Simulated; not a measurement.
Step 1 of the relaxation of N vacancy in beta Si3N4, charge +1: positions (Å) and forces (eV/Å). Level of theory: PBE, PAW (plane waves to 420 eV). 2×2×2 shifted k-points, no spin polarisation. The relaxation began from the geometry relaxed at the charge before, with small random moves.

```
83
Lattice="7.6637 0.0000 0.0000 0.0000 13.2739 0.0000 0.0000 0.0000 8.7798" Properties=species:S:1:pos:R:3:forces:R:3 pbc="T T T"
Si     0.2109     2.6527     0.7288    0.8646    0.2534    0.7376
Si     1.3880     5.4478     0.7478    0.0836    0.1424   -0.9958
Si     1.5952     8.1729     2.1939    0.0156    0.0028   -0.1182
Si     2.2160    11.7460     0.7329    0.2839   -0.1731   -0.1599
Si     2.4454     1.1639     2.1928    0.2525    0.0139    0.1066
Si     3.6421     3.9113     2.2077   -0.4714    0.6509   -0.0064
Si     4.0429     9.3230     0.7364   -0.0760    0.4705   -0.3968
Si     5.2294    12.1191     0.7351   -0.4915   -0.3907   -0.2289
Si     5.4632     1.5200     2.2247   -0.8218    0.2308   -0.9194
Si     6.0820     5.1013     0.6981   -0.0619   -0.1865    1.3506
Si     6.2607     7.8321     2.2073    0.3203   -0.7359   -0.3249
Si     7.4413    10.5902     2.1938    0.1396   -0.0295   -0.0547
N     -0.0094     8.8502     2.1952    0.1183   -0.0587   -0.0087
N      1.0672     2.2462     2.1874   -1.0044    0.3056    0.3247
N      1.3794    11.2878     2.1892   -0.1660    0.0193    0.1383
N      1.4093     6.3896     2.1783   -0.1788    0.8760    0.2133
N      2.3995     0.2167     0.7372   -0.0095   -0.0570   -0.1663
N      2.4412     8.6177     0.7325   -0.0226   -0.2457    0.0891
N      2.8113     4.4227     0.7185   -0.7744    0.6453    0.8218
N      3.8380     2.2208     2.1848    0.5698   -0.8780    0.0782
N      3.8236    11.0608     0.7263    0.2224    0.0778    0.1253
N      4.8568     8.8199     2.1962   -0.1984    0.0497   -0.1272
N      5.2543     4.6017     2.1757    0.6211    0.4735   -0.0700
N      5.2475    13.0750     2.1964    0.1747    0.1593   -0.0715
N      6.2346     6.8115     0.7195    0.2513    0.3750    0.9504
N      6.3167     1.9952     0.7209   -0.9472   -0.2388    0.4677
N      6.6303    11.0848     0.7285    0.0050    0.0451    0.2031
Si     0.1832     2.7224     3.6709    1.1462   -1.0805   -0.2469
Si     1.3759     5.4942     3.6632    1.2077   -0.6860    0.0504
Si     1.5994     8.1556     5.1239   -0.0595    0.6394    0.0934
Si     2.2101    11.7548     3.6551    0.4183   -0.3908    0.0038
Si     2.4329     1.1762     5.1205   -0.0048   -0.1189    0.0101
Si     3.6314     3.9462     5.1245   -0.0551   -0.0466   -0.2475
Si     4.0433     9.3242     3.6527   -0.1364    0.5611    0.4660
Si     5.2276    12.1199     3.6560   -0.4442   -0.5518    0.1439
Si     5.4378     1.5252     5.1241   -0.2869   -0.2225    0.0428
Si     6.0716     5.1367     3.6356   -0.1131   -0.7999    0.4567
Si     6.2652     7.7993     5.1255   -0.0752    0.5100    0.2290
Si     7.4423    10.5824     5.1221    0.2031   -0.0938   -0.0163
N      0.0389     4.4156     3.6185   -1.4824    0.9848   -0.1045
N     -0.0061     8.8470     5.1268    0.1146   -0.0829   -0.1079
N      1.0270     2.2157     5.1192   -0.3497    0.1141    0.4264
N      1.3850    11.2942     5.1185   -0.3664   -0.0876   -0.0014
N      1.4067     6.4260     5.1205   -0.1208   -0.1690    0.2611
N      2.3970     0.2136     3.6571   -0.0225    0.3415   -0.0738
N      2.4463     8.6093     3.6572   -0.1643   -0.2592   -0.1263
N      2.8268     4.4687     3.6584   -0.0290    0.1179   -0.0848
N      3.8378     2.2140     5.1240   -0.0423    0.0969    0.0104
N      3.8254    11.0664     3.6535    0.0327   -0.0496   -0.0707
N      4.8508     8.8314     5.1271    0.1151   -0.2122   -0.2121
N      5.2362     4.6406     5.1256    0.3422    0.0877   -0.5215
N      5.2384    13.0647     5.1181    0.1780    0.3542    0.1138
N      6.2369     6.8505     3.6610    0.0659    0.0295   -0.3125
N      6.2798     1.9789     3.6579    0.3306    0.2091    0.3859
N      6.6297    11.0844     3.6549    0.0720    0.0030    0.0308
Si     0.1827     2.6930     6.6065    1.0824   -0.7642   -0.4839
Si     1.4010     5.4969     6.6079   -0.0524   -1.0184   -1.1997
Si     1.5977     8.1692     8.0474   -0.2875    0.6600    0.0963
Si     2.2135    11.7508     6.5827    0.3035   -0.3009    0.0786
Si     2.4433     1.1646     8.0503    0.2675   -0.1513    0.1311
Si     3.5923     3.9538     8.0507    1.0522   -0.4989   -0.4172
Si     4.0376     9.3218     6.5941    0.1008    0.5183   -0.0999
Si     5.2309    12.1165     6.5894   -0.4569   -0.4055   -0.0215
Si     5.4164     1.5627     8.0438    0.3590   -0.9666   -0.0422
Si     6.0901     5.0871     6.5672   -0.7306    0.5927    0.6378
Si     6.2641     7.7649     8.0580    0.1919    1.2486   -0.6899
Si     7.4475    10.5905     8.0514   -0.0596   -0.3695   -0.1932
N      0.0072     4.3907     6.6324    0.3471    1.2122    0.1598
N     -0.0110     8.8506     8.0508   -0.0190   -0.3852    0.1204
N      1.0462     2.2348     8.0873   -0.1760    0.0410   -1.0915
N      1.3770    11.2929     8.0471   -0.0248    0.0861    0.0512
N      1.3923     6.4311     8.0212   -0.0494   -0.5053    1.6918
N      2.3936     0.2148     6.5884   -0.0591    0.3884    0.0125
N      2.4464     8.6085     6.5929   -0.1437   -0.1951   -0.1916
N      2.8250     4.4639     6.5857   -0.2441    0.2495    0.1011
N      3.8377     2.2228     8.0542   -0.5010    0.2805   -0.0338
N      3.8203    11.0648     6.5947    0.2102    0.0052   -0.0326
N      4.8595     8.8191     8.0491    0.0467   -0.2519    0.3380
N      5.2415     4.6448     8.0921   -0.2852   -0.3953   -1.7321
N      5.2561    13.0745     8.0530    0.0471    0.6284    0.0526
N      6.2332     6.8452     6.5823    0.0904   -0.8772    0.0071
N      6.2803     1.9789     6.5853   -0.1754    0.0245    0.1085
N      6.6309    11.0766     6.5825   -0.0066    0.1548    0.0856
```

The cell's energy here lies 0.57 eV above the relaxed end, reached after 7 steps.
